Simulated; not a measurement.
For Y (model structure, Im-3m, No. 229), LDA (plane waves, PAW) gives:

| Property | Result |
|---|---|
| lattice constant a | 3.911 Å |
| bulk modulus | 43.4 GPa |
| cohesive energy | 4.79 eV/atom |

**Question.** What does PBEsol (PAW) give for the same quantities?

**Answer.** 
- lattice constant a: 3.973 Å (increases by 1.6 %)
- bulk modulus: 40.5 GPa (decreases by 6.7 %)
- cohesive energy: 4.48 eV/atom (shrinks by 0.31 eV/atom)

Changes are worked out from the printed values.

Unless a cell is named, each level is at its own relaxed cell (LDA 29.91, PBEsol 31.36 Å³/atom).

Caveats: the bulk modulus is −V dP/dV from two relaxed cells at ±2 % in volume (LDA, PBEsol). The free Y atom behind the cohesive energy was started with a moment of 1 μB in LDA and 3 μB in PBEsol (the real atom's ground state is a doublet, with one unpaired electron), so the change in cohesive energy may partly reflect the atom's state and not the bonding in the crystal. The program's density-functional and Hartree–Fock values are scalar-relativistic unless marked +SOC, with PAW data made under PBE.

A model structure was made by putting elements into a prototype or built by hand; it is no filed structure, need not be a known phase, and can be a saddle point held by its symmetry.
